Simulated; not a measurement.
The parent structure is Si (space group Cmcm, No. 63; a = 3.825 Å, b = 10.695 Å, c = 12.653 Å; a cell from a computed database, its experimental status unchecked).

Computed with DFT with PBEsol, PAW potentials and a 420 eV plane-wave cutoff, without spin-orbit coupling.

Before the change:

* **Gap character**: indirect, Y → Γ–Y (75 % along)
* **Smallest direct gap**: 0.49 eV
* **Width of the top valence band**: 1.97 eV
* **Hole mass**: 0.14 mₑ along a, 0.42 mₑ along b, 2.0 mₑ along c (at Y)

The change: cell and atoms relaxed at a pressure of 5 GPa.

Problem. Predict the new gap character.

Solution. The gap character remains indirect, Y → Γ–Y (75 % along).

Problem. What happens to the smallest direct gap?

Solution. The smallest direct gap shrinks by 0.112 eV to 0.37 eV.

Problem. Estimate the effect on the width of the top valence band.

Solution. The width of the top valence band rises by 0.13 eV (1.97 eV → 2.10 eV).

Problem. How does this affect the hole mass?

Solution. The hole mass goes from 0.14 mₑ along a, 0.42 mₑ along b, 2.0 mₑ along c (at Y) to 0.14 mₑ along a, 0.40 mₑ along b, 1.9 mₑ along c (at Y).

Load acts through the strain it causes; cell and atoms are relaxed under it. Effective masses come from finite differences of ±0.01 Å⁻¹. No phonon test of stability was made. No other phases were tried under pressure. This is not the structure that Si has at room temperature and ambient pressure. The zero or small gap of Si under pressure 5 GPa can change with the level of theory.
